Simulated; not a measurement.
Consider the formation energy of NiO (distorted rock salt, R-3m) from the elements. Reaction: Ni (fcc) + 1/2 O2 (gas) → NiO (distorted rock salt). The sign is products less reactants. The value is per atom of the solid.

NiO (distorted rock salt, R-3m), 4 atoms in the cell; spin state with PBE: moments up on 1 and down on 1 atoms, net moment 0.0 μB a cell, k-point mesh 14×14×14 on the run's own vectors.
```xyz
4
Lattice="-1.4858 2.5734 0.0000 -2.9715 0.0000 0.0000 -1.4858 0.8578 4.8207" Properties=species:S:1:pos:R:3 pbc="T T T"
Ni    -2.9715     3.4312     4.8207
Ni    -2.9715     1.7156     2.4103
O     -4.4573     2.5734     3.6155
O     -1.4858     0.8578     1.2052
```
Directions of the spins with PBE, in the order of the atoms (0 for none): + - 0 0.

Ni (fcc, Fm-3m), 1 atom in the cell; spin state with PBE: net moment 0.6 μB a cell, k-point mesh 30×30×30 on the run's own vectors. Conventional cell: a = 3.5212 Å, b = 3.5212 Å, c = 3.5212 Å, α = 90.00°, β = 90.00°, γ = 90.00°.

An isolated O2 molecule (triplet) in a box of 11 × 11 × 13 Å.

Computed with an electronic-structure code (plane waves, PAW), its PAW set soft_1, cutoff 420 eV. The structures are at rest with PBE. Neutral cells; Fermi-Dirac smearing of at most 0.10 eV in the solids, energies taken to zero width. A dispersion term (D3(BJ), or D4 for r2SCAN) was computed beside these levels and is taken off wherever the name lacks it. Space groups of crystals are read within 0.01 Å. Static lattices, no vibrational contributions. No Hubbard U is applied. Spin states are those reached from the starting moments, not proven ground states.

### Question
Give the value at the level PBE.

### Answer
-0.62 eV/atom, for Ni (fcc) + 1/2 O2 (gas) → NiO (distorted rock salt).

The program is an electronic-structure code.
